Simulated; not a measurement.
Consider Si₃N₄ (space group P6_3/m, No. 176; a = 7.625 Å, c = 2.910 Å). Axes: x lies along a and z along c of the hexagonal cell.

Perturbation: uniaxial strain ε_yy = +2.43 %, all other strain components held at zero, atoms relaxed at fixed cell.

The values are results of an electronic-structure code, PBEsol, PAW, cutoff 420 eV, scalar-relativistic without spin-orbit coupling, not measurements.

Give the band edges at the high-symmetry points of the new zone, measured from its valence-band maximum.


```tsv
point	valence edge (eV)	conduction edge (eV)
Γ	-0.13	4.28
Z	-1.32	4.36
D	-1.05	4.43
B	-0.19	4.48
A	-0.18	4.37
E	-1.03	4.42
C₂	-1.03	4.39
Y₂	-0.19	4.44
```

The gap is 4.28 eV, indirect, Γ–Z (0.33 of the way along) → Γ–Z (0.89 of the way along); the conduction edge at Γ lies only slightly higher.

Stability against distortions was not tested. k-point labels follow each cell's own Brillouin zone.
